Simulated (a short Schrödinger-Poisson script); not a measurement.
Structure: MOS inversion layer, ZrO2 on p-type GaAs, at 300 K.

```
layer  material  thickness (nm)  Na (cm⁻³)
-----  --------  --------------  ---------
1          ZrO2            10.3          -
2          GaAs            1600     9.2e16
```

The device is made up for the run: typed textbook-type constants, with dimensions and the other settings drawn at random. ZrO2: permittivity 25, conduction-band edge (eV) 1.47, gap (eV) 5.7, electron mass (mₑ) 0.3. GaAs: permittivity 12.9, conduction-band edge (eV) 0, gap (eV) 1.424, Nv at 300 K (cm⁻³) 9e18.

Channel valleys (confinement mass, in-plane density-of-states mass, number): Γ 0.067, 0.067, 1. At the gate the conduction-band edge of layer 1 lies 2.03 eV − eVg above the Fermi level of the channel; the field vanishes at the back. Gaps are held at their typed values at every temperature. Mesh 0.03 nm at interfaces.

From a short Schrödinger-Poisson script (our own, NumPy): 1D Poisson equation in equilibrium, electrons classical, Boltzmann, parabolic valleys, classical holes, full ionisation, no traps, pinning or gate leakage.

The same stack at other levels of the model or other numerical settings:

```tsv
run	sheet density of all electrons at Vg = 1.35 V (cm⁻²)	sheet density of all electrons at Vg = 0.75 V (cm⁻²)	capacitance at Vg = 1.35 V (μF/cm²)	centroid of the channel electrons at Vg = 1.35 V (nm)	rough cost against the base
base	7.13e12	4.65e11	1.98	0.69	about 1
electrons treated as classical, Fermi-Dirac	4.54e12	3.28e11	1.27	2.60	6
electrons treated as quantum, Hartree	3.66e12	8.39e10	1.14	4.18	20
electrons treated as quantum, Hartree plus LDA exchange-correlation	3.80e12	9.85e10	1.15	4.08	20
mesh six times as coarse	7.00e12	4.51e11	1.94	0.78	0.4
```

The classical rows ignore confinement, and Boltzmann statistics overrate the density once the band edge passes the Fermi level.

Above a few 1e12 electrons/cm² a light Γ valley is non-parabolic and upper valleys begin to fill, which the model leaves out.
